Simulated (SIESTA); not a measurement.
Input and output of a self-consistent single point for HgI2 (Cmc2_1, 6 atoms in the cell) (SIESTA).

Computed with GGA PBEsol with spin-orbit coupling, numerical atomic orbitals DZP, PseudoDojo PBEsol fully relativistic norm-conserving potentials (rewritten from UPF to PSML) run with SIESTA.

```
CELL_PARAMETERS angstrom
      2.46657    -3.70211     0.00000
      2.46657     3.70211     0.00000
      0.00000     0.00000    13.90428
ATOMIC_POSITIONS crystal
  Hg 0.65651 0.34349 0.00125
  Hg 0.34349 0.65651 0.50125
  I  0.60265 0.39735 0.63110
  I  0.39735 0.60265 0.13110
  I  0.08497 0.91503 0.37094
  I  0.91503 0.08497 0.87094
```

Reference input (self-consistent single point, DFT, GGA PBEsol, numerical atomic orbitals DZP, PseudoDojo PBEsol standard norm-conserving potentials (rewritten from UPF to PSML)): XC.functional = GGA; XC.authors = PBEsol; potentials = PseudoDojo PBEsol standard; PAO.BasisSize = DZP; PAO.EnergyShift = 0.01 Ry; MeshCutoff = 350 Ry; kgrid.MonkhorstPack = 4 4 1; OccupationFunction = FD; ElectronicTemperature = 10 K; MaxSCFIterations = 150; SCF.Mixer.Method = Pulay; SCF.Mixer.Weight = 0.25. This run's input differs from it in these lines:

```diff
@@ -1,2 +1,2 @@
-# files in the folder: Hg.psml I.psml (PseudoDojo PBEsol standard)
+# files in the folder: Hg.psml I.psml (PseudoDojo PBEsol fully relativistic)
 SystemName  HgI2
@@ -38,2 +38,11 @@
 ElectronicTemperature        10 K
+Spin                         spin-orbit
+%block DM.InitSpin
+  1 0.00 0.00 0.00
+  2 0.00 0.00 0.00
+  3 0.00 0.00 0.00
+  4 0.00 0.00 0.00
+  5 0.00 0.00 0.00
+  6 0.00 0.00 0.00
+%endblock DM.InitSpin
```

Output (repeated stretches shortened):

```
        iscf     Eharris(eV)        E_KS(eV)     FreeEng(eV)     dDmax    Ef(eV) dHmax(eV)
   scf:    1   -10302.197151   -10407.106936   -10407.106936  0.898465 -0.283183 42.924519
     spin moment: {S} , |S| = {    0.00000    0.00000    0.00000 }     0.00000
   scf:    2   -10502.522047   -10468.974437   -10468.974437  0.512532 -3.120800  8.755789
     spin moment: {S} , |S| = {   -0.00000   -0.00000   -0.00000 }     0.00000
   scf:    3   -10472.836076   -10471.032005   -10471.032005  0.122244 -1.990630  2.855747
     spin moment: {S} , |S| = {   -0.00000   -0.00000    0.00000 }     0.00000
   [... lines left out ...]
     spin moment: {S} , |S| = {    0.00000    0.00000    0.00000 }     0.00000
   scf:   10   -10471.300515   -10471.300420   -10471.300420  0.000037 -3.294453  0.002151
     spin moment: {S} , |S| = {   -0.00000   -0.00000    0.00000 }     0.00000
   scf:   11   -10471.300535   -10471.300420   -10471.300420  0.000042 -3.295041  0.000172
     spin moment: {S} , |S| = {    0.00000    0.00000   -0.00000 }     0.00000
   scf:   12   -10471.300430   -10471.300420   -10471.300420  0.000004 -3.295099  0.000011
     spin moment: {S} , |S| = {    0.00000   -0.00000   -0.00000 }     0.00000
SCF Convergence by DM+H criterion
max |DM_out - DM_in|         :     0.0000039796
max |H_out - H_in|      (eV) :     0.0000107116
SCF cycle converged after 12 iterations

Using DM_out to compute the final energy and forces

siesta: E_KS(eV) =           -10471.3004

siesta: E_KS - E_eggbox =    -10471.3004

siesta: Atomic forces (eV/Ang):
     1   -0.000000    0.000823    0.003708
     2   -0.000000   -0.000823    0.003708
     3    0.000000   -0.251192   -0.312199
     4    0.000000    0.251192   -0.312199
     5   -0.000016    0.235377    0.314600
     6   -0.000016   -0.235377    0.314600
   Tot   -0.000032    0.000000    0.012218
   Max    0.314600
   Res    0.187070    sqrt( Sum f_i^2 / 3N )
   Max    0.314600    constrained

   [... lines left out ...]
siesta: FreeEng =    -10471.300420
siesta: Cell volume =        253.933899 Ang**3
siesta:         -37.79828763        -46.01143888  kBar
   [... lines left out ...]
     3    -0.275340    7.275340    0.000000    0.000000    0.000000    0.000000  I
     4    -0.275340    7.275340    0.000000   -0.000000   -0.000000   -0.000000  I
     5    -0.275225    7.275225    0.000000    0.000000    0.000000    0.000000  I
     6    -0.275225    7.275225    0.000000   -0.000000    0.000000    0.000000  I
 Total     0.000000                0.000000    0.000000   -0.000000    0.000000
```

The run converged in 12 iterations. Against the reference run the pressure goes from -3.35 to -3.78 GPa, the largest force goes from 0.360 to 0.401 eV/Å and the gap on the mesh goes from 2.545 to 2.309 eV. The full log also holds: “initDM: WARNING: atom 1 has a closed-shell and cannot be polarized”. The full log also holds: “initDM: WARNING: atom 2 has a closed-shell and cannot be polarized”.

The starting cell comes from a database of computed structures (which also holds hypothetical and non-ambient phases and stackings), without a prior relaxation at this level. Its lattice was rescaled by a random factor within 2.5 % of one. Values carry the incompleteness of an atom-centred basis. With a pressure of about -4 GPa the cell is away from its equilibrium volume at this level.
